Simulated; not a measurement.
Take C in the diamond structure (space group Fd-3m, No. 227; a = 3.560 Å) as the base. Axes: x, y, z lie along the cube axes.

Level of theory: plane-wave PAW DFT at the r2SCAN level (unnamed code 500 eV), spin-orbit coupling left out, earlier PAW set.

Strains are applied to the cell and any free atomic positions relax.

One change was made to it. Results:

| quantity | base | after |
|---|---|---|
| energy relative to the base (free energy F) | 0 meV/atom | +2.8 meV/atom |
| hole mass (principal values) | – | 0.20, 0.30, 1.9 mₑ (at Γ) |
| valence-band top at Γ (three highest levels, from the VBM) | 0.00, 0.00, 0.00 eV | 0.00, -0.02, -0.03 eV |

Q: Name the change that was made.
A) strain tensor (xx, yy, zz, yz, xz, xy) = (+1.34, −0.36, −1.12, +0.11, −0.94, +0.43) %
B) tensor shear ε_xy = +0.83 %
C) tensor shear ε_yz = +3.39 %

A: B, tensor shear ε_xy = +0.83 %. For comparison, the energy relative to the base in the other runs: tensor shear ε_yz = +3.39 % gives +48 meV/atom; strain tensor (xx, yy, zz, yz, xz, xy) = (+1.34, −0.36, −1.12, +0.11, −0.94, +0.43) % gives +9.9 meV/atom.

The levels and masses belong to the bands next to the band gap. Effective masses come from finite differences of ±0.01 Å⁻¹. Whether these cells are dynamically stable was not tested.
